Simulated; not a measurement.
rock salt SnTe, (001) cell, strained to PbTe -2.0% (held in plane at the lattice of PbTe strained by -2 %): strain +0.44 and +0.44 % in plane, -0.03 % along the normal after relaxing.

```xyz
4
Lattice="4.5524 0.0000 0.0000 0.0000 4.5524 0.0000 0.0000 0.0000 6.4080" Properties=species:S:1:pos:R:3 pbc="T T T"
Sn     0.0000     0.0000     0.0000
Te     2.2762     2.2762     0.0000
Sn     2.2762     2.2762     3.2040
Te     0.0000     0.0000     3.2040
```

Values marked by level come from PBE (plane waves to 420 eV, PAW); r2SCAN (plane waves to 500 eV, PAW); PBE with spin-orbit coupling (plane waves to 420 eV, PAW); HSE06 (plane waves to 420 eV, PAW); HSE06 with spin-orbit coupling (plane waves to 420 eV, PAW). Geometries and values that name no level are of the first. Values not marked SOC have no spin–orbit coupling. Its k-point mesh 7×7×5, Fermi–Dirac width 0.01 eV. HSE06 ran on meshes of its own (5×5×3, 4×4×3); its edges and gaps are taken over the mesh and over extra points off it, mostly where PBE has its edges.

All levels ran on one geometry.

| level | mesh | gap (eV) | valence edge over the mean potential (eV) | conduction edge (eV) |
|---|---|---|---|---|
| PBE | 7×7×5 | 0.07 | – | – |
| r2SCAN | 7×7×5 | 0.21 | 1.13 | 1.34 |
| HSE06 | 5×5×3 | 0.32 | 1.00 | 1.32 |
| PBE+SOC | 7×7×5 | 0.08 | – | – |
| HSE06+SOC | 4×4×3 | 0.12 | 1.05 | 1.17 |
